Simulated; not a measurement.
Input and output of a self-consistent single point for LuAu4 (I4, 5 atoms in the cell) (unnamed code).

Computed with LDA (PW92), default PAW files made with PBE (plane waves; the unnamed code).

```xyz
5
Lattice="-3.3330 3.3330 2.0601 3.3330 -3.3330 2.0601 3.3330 3.3330 -2.0601" Properties=species:S:1:pos:R:3 pbc="T T T"
Lu     0.0000     0.0000     0.0500
Au     2.6586     1.3342     0.0000
Au     0.6744     1.9988     2.0601
Au     1.9988    -0.6744     2.0601
Au     1.3342     4.0074     0.0000
```

Reference input (self-consistent single point, DFT, LDA (PW92), plane waves, default PAW files made with PBE): basis.ecutwfc = 420 eV; kpoints.mp_grid.grid = 5 5 5; hamiltonian.xc = lda; hamiltonian.pseudopotentials = {kind: paw} (the program's default PAW files); scf.occupations.method = fermi_dirac; scf.occupations.width = 0.1 eV. This run's input differs from it in these lines:

Unnamed-code input:
```diff
@@ -12,3 +12,3 @@
 basis:
-  ecutwfc: 420.0
+  ecutwfc: 145.0
 kpoints:
```

Output, abridged:

```
SCF iter   1: F=—  HF=-65746.439048 eV  |F-HF|=—  |Δ(HF+E_count)|=         —  Δρ=4.38e-1  dr2=1.33e2  ethr=1.77e-3  ⟨swp⟩=5.0  Hψ=3808  notcnv=0  defer=5
all-band conjugate gradients solve this SCF's bands
preconditioner: auto → Resta (q_TF=auto, 2.773 Å⁻¹)
SCF iter   2: F=—  HF=-65686.428006 eV  |F-HF|=—  |Δ(HF+E_count)|=    6.00e1  Δρ=2.42e-1  dr2=4.19e1  ethr=1.77e-3  ⟨swp⟩=3.0  Hψ=3515  notcnv=0  defer=40
   [... lines left out ...]
SCF iter   6: F=—  HF=-65664.463797 eV  |F-HF|=—  |Δ(HF+E_count)|=   6.31e-3  Δρ=4.37e-4  dr2=3.22e-4  ethr=1.86e-5  ⟨swp⟩=2.0  Hψ=1818  notcnv=0  defer=39
SCF iter   7: F=—  HF=-65664.463714 eV  |F-HF|=—  |Δ(HF+E_count)|=   8.30e-5  Δρ=1.13e-4  dr2=1.47e-5  ethr=3.19e-7  ⟨swp⟩=2.0  Hψ=1940  notcnv=0  defer=39
SCF iter   8: F=—  HF=-65664.463709 eV  |F-HF|=—  |Δ(HF+E_count)|=   4.39e-6  Δρ=1.99e-5  dr2=4.53e-7  ethr=1.46e-8  ⟨swp⟩=2.0  Hψ=1437  notcnv=0  defer=39
SCF iter   9: F=-65664.463709 eV  HF=-65664.463709 eV  |F-HF|=6.30e-9  |Δ(HF+E_count)|=   5.90e-8  Δρ=4.39e-6  dr2=1.58e-8  ethr=9.90e-11  ⟨swp⟩=8.2  Hψ=4036  notcnv=0
SCF 1 converged in 9 iterations: F = -65664.463709 eV  dr2 = 1.58e-8
Free energy (F): -65664.463709 eV
Internal energy: -65664.426673 eV  (E = F + TS)
E sigma→0 (E₀):  -65664.445191 eV
Entropy (-TS):   -0.037036 eV (-7.407 meV/atom)
Fermi energy:    20.113897 eV
--- Forces (eV/Å), atoms counted from 1 ---
  atom   1  Lu    -0.00000000     0.00000000    -1.81413168
  atom   2  Au     0.13110851    -0.78991671     0.45352313
  atom   3  Au    -0.13110851     0.78991671     0.45352313
  atom   4  Au     0.78991671     0.13110851     0.45352313
  atom   5  Au    -0.78991671    -0.13110851     0.45352313
--- Stress (GPa, compression-positive) ---
      -70.908906       0.000000       0.000000
       -0.000000     -70.908906      -0.000000
        0.000000      -0.000000     -53.396448
  P = ⅓ Tr σ = -65.0714 GPa (-650.714 kbar)
  The stress holds the Pulay correction. Without it, at fixed plane waves, as pw.x and ABINIT print it: P = -1627.8240 GPa
```

The run converged in 9 iterations. Against the reference run the free energy rises by 58.3 eV/atom, the pressure goes from -6.65 to -65.07 GPa and the largest force goes from 0.376 to 1.814 eV/Å.

The starting cell comes from a database of computed structures (which also holds hypothetical and non-ambient phases and stackings), without a prior relaxation at this level. Its lattice was rescaled by up to half a per cent. One atom was moved a little off its site on purpose. The force above 1 eV/Å comes from the low cutoff, not from the geometry: at 420 eV the largest force on the same atoms is 0.376 eV/Å. The unnamed code's pressure includes its estimate of the finite-basis (Pulay) stress. Without the estimate this run gives -1627.82 GPa. The cutoff lies below the one recommended for these files.
